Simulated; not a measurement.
Pulling apart bcc W on a (111) plane

A periodic column of 14 atoms of bcc W on a (111) plane, 12.9 Å high with a cross-section of 17.56 Å², is opened rigidly by δ between two planes (W and W) that lie 0.92 Å apart in the crystal; no atom relaxes. E is the energy per area over the closed crystal. It reaches 7.76 J/m² at δ = 3.5 Å and 8.023 J/m² at 7 Å, which is taken as W, the work of separation into unrelaxed faces. Rose's binding relation, made for metals, has E = W·[1 - (1 + t)·exp(-t)] with t = δ/λ, so each row gives a t, and t should be a line through zero in δ. At large t a small error in W moves t much: 1 % in W is about 0.05 at t = 3. All values below come from PBE (plane waves to 420 eV, PAW). All rows share a 11×11×4 k mesh and Fermi-Dirac smearing of 0.1 eV (energies taken to zero smearing), without spin polarisation or spin-orbit coupling.

```
δ (Å)     t  E (J/m²)
-----  ----  --------
0.30   0.47     0.654
0.45   0.71     1.286
0.60   0.96     2.001
0.80   1.29     2.974
1.00   1.63     3.881
1.70      ?         ?
```

Task: Fit t against δ with a straight line, and predict the withheld value at δ = 1.70.

Result: With u = δ - 0.63, the rows have u = -0.33000, -0.18000, -0.03000, 0.17000, 0.37000. Means: u 0, t 1.012. About the means, the sum of products is 0.51070 and the sum of squares of u is 0.30800; the slope is their ratio. Least squares gives t = 1.012 + 1.658·u. Residuals (row less fit): 0.005, -0.004, -0.002, -0.004, 0.005; standard error 0.005 (degrees of freedom: 3). The slope gives λ = 0.60 Å, and the line's value at δ = 0 is -0.03, where the relation has zero. The relation's largest opening stress is W/(e·λ) = 8.023/(2.718 × 0.60) × 10 = 49 GPa; the steepest step between computed openings has 49 GPa. At the withheld row, u = 1.07000, so t = 1.012 + 1.658 × 1.07000 = 2.786. The calculation gives 2.72, 0.066 below the prediction (2.9 % of the range of t in the table). The row lies outside the fitted rows, so this is an extrapolation.

 Openings of 0.15, 1.3, 2.2 and 2.8 Å were run too and aren't shown. Only series are tabulated where E rises all the way to W of 0.6 J/m² or more and the shown t lie near a line through zero, so the table doesn't show how often the relation holds.

In energy, the predicted t means E = 8.023 × [1 - (1 + 2.79)·exp(-2.79)] = 6.16 J/m², against 6.06 J/m² from the run.

Each row is one calculation, so residuals can be the form's limits or numerical noise.
